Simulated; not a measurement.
Base system: KNbO₃ in the cubic perovskite structure (space group Pm-3m, No. 221; a = 3.986 Å). Axes: x, y, z lie along the cube axes.

Computed with PBEsol (PAW, without spin-orbit coupling).

The change: uniaxial strain ε_zz = −0.45 %, all other strain components held at zero; the atoms relax in the strained cell.

Question: Predict the stress tensor and what it implies for the stiffness.

Answer: Stress of the strained cell less that of the base (GPa, compression positive):
```
   0.35    0.00    0.00
   0.00    0.35    0.00
   0.00    0.00    1.93
```

Then −Δσ_ii/ε with ε = -0.0045 gives relaxed-ion elastic constants: C33 ≈ 428 GPa, C13 ≈ 77 GPa and C23 ≈ 77 GPa.

Stability against distortions was not tested. Many cubic perovskites are stable only at high temperature; tilts and polar distortions were not tested. This is not the structure that KNbO3 has at room temperature and ambient pressure.
